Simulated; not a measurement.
SbO2 (C2/c, No. 15, 12 atoms in the cell; start mp-1819; a measured phase of this formula has another space group), treated with PBEsol (plane waves, PAW).

Run with plane-wave cutoff 500 eV, 10×10×8 k mesh (along the axes of the cell as run), gaussian smearing 0.02 eV, scalar-relativistic PAW data made under PBE.

Cell (relaxed at this level):

```cif
data_O16Sb8
_chemical_formula_sum 'Sb8 O16'
_space_group_name_H-M_alt 'C2/c'
_space_group_IT_number 15
_space_group_name_Hall '-C 2yc'
_cell_length_a 12.06704
_cell_length_b 4.86985
_cell_length_c 5.40709
_cell_angle_alpha 90.000
_cell_angle_beta 104.721
_cell_angle_gamma 90.000
loop_
_space_group_symop_operation_xyz
  'x, y, z'
  '-x, -y, -z'
  '-x, y, -z+1/2'
  'x, -y, z+1/2'
  'x+1/2, y+1/2, z'
  '-x+1/2, -y+1/2, -z'
  '-x+1/2, y+1/2, -z+1/2'
  'x+1/2, -y+1/2, z+1/2'
loop_
_atom_site_label
_atom_site_type_symbol
_atom_site_symmetry_multiplicity
_atom_site_Wyckoff_symbol
_atom_site_fract_x
_atom_site_fract_y
_atom_site_fract_z
_atom_site_occupancy
Sb1 Sb 4 e 0.00000 0.28058 0.25000 1
Sb2 Sb 4 c 0.25000 0.25000 0.00000 1
O1 O 8 f 0.40642 0.08708 0.03261 1
O2 O 8 f 0.18828 0.05267 0.67223 1
```
(The calculation used a cell of 12 atoms; values per cell refer to that cell.)

**Question.** Estimate the band gap that the calculation returns.

**Answer.** 
band gap: 2.27 eV (on the SCF k mesh)

Note: the relaxation could not lower the start's symmetry, so the cell can be a saddle point above a distorted one.

Spin–orbit coupling is not included.

A start named mp-… is a Materials Project structure, which need not be a measured phase.

The program is a code for electronic structure.
